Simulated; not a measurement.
Starting structure for a constructed model of the (0001) surface of hcp Ti, p(2x2) layer of I, one a cell, on the site that continues the host's stacking (bottom of the slab: a bare face, its two planes held).

```xyz
25
Lattice="5.8773 0.0000 0.0000 -2.9386 5.0899 0.0000 0.0000 0.0000 30.5000" Properties=species:S:1:pos:R:3 pbc="T T T"
Ti     1.4693     0.8483     8.1324
Ti     0.0000     3.3932     8.1324
Ti     4.4080     0.8483     8.1324
Ti     2.9386     3.3932     8.1324
Ti     0.0000     1.6966    10.4581
Ti    -1.4693     4.2416    10.4581
Ti     2.9386     1.6966    10.4581
Ti     1.4693     4.2416    10.4581
Ti     1.4693     0.8483    12.7839
Ti     0.0000     3.3932    12.7839
Ti     4.4080     0.8483    12.7839
Ti     2.9386     3.3932    12.7839
Ti     0.0000     1.6966    15.1097
Ti    -1.4693     4.2416    15.1097
Ti     2.9386     1.6966    15.1097
Ti     1.4693     4.2416    15.1097
Ti     1.4693     0.8483    17.4354
Ti     0.0000     3.3932    17.4354
Ti     4.4080     0.8483    17.4354
Ti     2.9386     3.3932    17.4354
Ti     0.0000     1.6966    19.7612
Ti    -1.4693     4.2416    19.7612
Ti     2.9386     1.6966    19.7612
Ti     1.4693     4.2416    19.7612
I      1.4693     0.8483    22.3676
```

Level of theory: PBE (plane waves to 420 eV, PAW).

Model: 25-atom slab, 14.2 Å thick at the start, 8x8x1 mesh, Fermi-Dirac 0.1 eV, dipole correction, 8 atoms held, the rest relaxed; held to the start's symmetry, so lower structures may exist; no spin, no spin-orbit, no U. Held atoms (counted from 1): 1, 2, 3, 4, 5, 6, 7, 8.

Problem. Which atoms move most when this structure relaxes, how far, and what energy is gained?

Solution. the energy falls by 0.41 eV. It is one candidate, not shown to be the stable structure of the face. Moves over a fifth of the largest (Å, atoms counted from 1):

| atom | Δx | Δy | Δz |
|---|---|---|---|
| I25 | 0.00 | 0.00 | -0.31 |
| Ti24 | 0.00 | 0.00 | -0.23 |
| Ti17 | 0.00 | 0.00 | 0.21 |
| Ti21 | -0.06 | 0.04 | 0.03 |
| Ti22 | 0.00 | -0.07 | 0.03 |
| Ti23 | 0.06 | 0.04 | 0.03 |

Path of the relaxation:

| step | E − E_final (eV) | largest force component (eV/Å) |
|---|---|---|
| 1 | 0.408 | 1.217 |
| 2 | 0.085 | 0.630 |
| 3 | 0.023 | 0.452 |
| 4 | 0.001 | 0.069 |
| 5 | 0.000 | 0.022 |
| 6 | 0.000 | 0.006 |
